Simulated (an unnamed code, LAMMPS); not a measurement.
## Crystalline Si, 1000 atoms, one frame of classical dynamics at 1600 K, cell scaled from the potential's lattice parameter to the PBE one and held

Cell 27.35 × 27.35 × 27.35 Å, Si1000, 1000 atoms. Prepared with modified Tersoff potential of Kumagai et al. (Si.tersoff.mod) in LAMMPS: 30 ps at 1600 K at fixed volume, last frame. 

Calculation: PBE, support functions at accuracy medium on the grid of 420 eV (PAW; the unnamed code).

Basis: localised support functions (accuracy medium) on a full density matrix. k-points: zone centre alone; occupations: Fermi-Dirac, 0.14 eV; spin polarisation not allowed. Spin-orbit coupling is left out.

```
Quantity                                                                                                                                                    Value
------------------------------------------------------------------------------------------------------  ---------------------------------------------------------
energy of this one frame (with the electrons' smearing term) over the static perfect crystal, per atom                                              0.187 eV/atom
electronic character of the cell                                                                                                 no gap resolved at this smearing
coordination (neighbours within 2.726 Å)                                                                                              2.4 % 3-fold, 97.6 % 4-fold
Si-Si bonds, mean ± spread                                                                                                                        2.387 ± 0.113 Å
bond angles, mean ± spread                                                                                                                          109.1° ± 7.9°
pressure (static part)                                                                                                                                   0.40 GPa
cost of the final run                                                                                   around 80 core-minutes (rough), 13 SCF iterations, 19 GiB
```
